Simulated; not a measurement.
## ZnF2: band gap against strain

ZnF2 (rutile, P4_2/mnm, 11.603 Å³/atom at rest, c along z) under an equal strain ε in the (001) plane with the normal axis free, as in a coherent film. PBEsol in a plane-wave DFT program (PAW, default set), 420 eV, 7×7×11 Γ-centred mesh, Fermi-Dirac smearing 0.05 eV; ions are relaxed within the symmetry of each cell. Gaps are the smallest over the k-mesh and a band path, without spin-orbit coupling; in all rows the valence edge lies at Γ and the conduction edge at Γ.

Here s stands for strain and Eg for gap.

```csv
strain (%),gap (eV)
-3.00,?
-1.80,3.412
-1.20,3.423
-0.60,3.437
0.00,3.453
```

Taking a straight line for Eg over the 4 complete rows: Means: s -0.90000, Eg 3.4312. About the means, the sum of products is 0.041100 and the sum of squares of s is 1.8000; the slope is their ratio. Least squares gives Eg = 3.4518 + 0.02283·s. Residuals (row less fit): 0.0013, -0.0014, -0.0011, 0.0012; standard error 0.0018 (degrees of freedom: 2). Over these rows the gap moves by 2.3 ± 0.1 eV per unit strain.

What does the fit predict for Eg at s = -3.00, and how far is the calculated value from it?

Eg = 3.4518 + 0.02283 × (-3.0) = 3.3833 eV. The calculation gives 3.400 eV, 0.0167 eV above the prediction (31.5 % of the range of Eg in the table). The row lies outside the fitted rows, so this is an extrapolation. From the scatter of the fitted rows alone, a prediction at this place has a standard error of 0.0034 eV, so the miss is 4.9 times that.

One order more, fitted to all 6 runs of the series, follows each within 0.001, so the miss is the next term of a smooth law. Rows are the converged runs of the series near zero and its far end; series whose fitted rows scatter by over a few per cent of the range, as at a crossing or softening among them, aren't shown in this form. Most that stay on the fit to the last digits aren't either.
